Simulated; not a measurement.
What Al on a O site (antisite) does to Al2O3

The reference is a 10-atom supercell of Al2O3 in the corundum structure (space group R-3c, No. 167; a = 4.758 Å, c = 12.992 Å (hexagonal axes)) at its relaxed geometry.

Now apply this change: one O atom is replaced by Al, atoms relaxed at fixed cell, starting from a slightly rattled geometry.

Computed with r2SCAN, no SOC, earlier PAW set. Γ-centred 7×7×7 mesh, Fermi–Dirac width 0.01 eV. The displacements below are taken after subtracting a common shift of the whole cell, the median of the host atoms' fractional displacements; measured straight from the perfect sites they differ somewhat.

```yaml
largest_displacement_of_a_host_atom_from_its_site_in_the_perfect_cell: 1.06 Å
shift_of_the_substituted_atom_off_its_lattice_site: 0.89 Å
```

Final structure:

```
CELL_PARAMETERS angstrom
      4.75774     0.00000     0.00000
     -2.37887     4.12032     0.00000
      0.00000    -2.74688     4.33076
ATOMIC_POSITIONS crystal
  Al 0.31166 0.66368 0.02012
  Al 0.11426 0.29137 0.42385
  Al 0.65186 0.33147 0.05112
  Al 0.05754 0.96249 0.69912
  Al 0.62788 0.39851 0.63065
  O  0.32193 0.80875 0.74719
  O  0.88662 0.24674 0.74541
  O  0.29768 0.36954 0.15054
  O  0.69514 0.12347 0.25063
  O  0.04764 0.79521 0.26846
```

Cost of the whole job for the changed cell (relaxation, final SCF and bands): very roughly 40 core-minutes.

Other magnetic orders, which the real material may have, were not ruled out. In so small a cell the defect repeats every few ångströms: this is an ordered compound, not a dilute defect. Starting moments died away, wholly or in part, for Al on a O site (antisite); another magnetic solution may exist. The defect cell is spin-polarised and ends with 1.0 μB.
